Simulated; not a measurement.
NaBr: pressure series

Take NaBr in the rock salt structure (space group Fm-3m, No. 225; a = 5.927 Å) as the base.

Cell and atoms are relaxed at each pressure.

Computed with PBEsol/PAW, scalar-relativistic without spin-orbit coupling.

Computed cases, in order: pressure −2 GPa; pressure −1 GPa; 0 GPa (base); pressure 1.8 GPa; pressure 4.2 GPa; pressure 9 GPa; pressure 18 GPa; pressure 30 GPa; pressure 45 GPa; pressure 60 GPa.

Task: Between which two neighbouring cases does the gap turn between direct and indirect?

Result: Between pressure 18 GPa (5.50 eV, direct at Γ) and pressure 30 GPa (5.61 eV, indirect, Γ → X). The whole series: pressure −2 GPa: 3.75 eV, direct at Γ; pressure −1 GPa: 3.92 eV, direct at Γ; 0 GPa (base): 4.07 eV, direct at Γ; pressure 1.8 GPa: 4.28 eV, direct at Γ; pressure 4.2 GPa: 4.52 eV, direct at Γ; pressure 9 GPa: 4.91 eV, direct at Γ; pressure 18 GPa: 5.50 eV, direct at Γ; pressure 30 GPa: 5.61 eV, indirect, Γ → X; pressure 45 GPa: 5.18 eV, indirect, Γ → X; pressure 60 GPa: 4.80 eV, indirect, Γ → X.

Load acts through the strain it causes; cell and atoms are relaxed under it. Stability against distortions was not tested. Competing high-pressure phases were not computed.
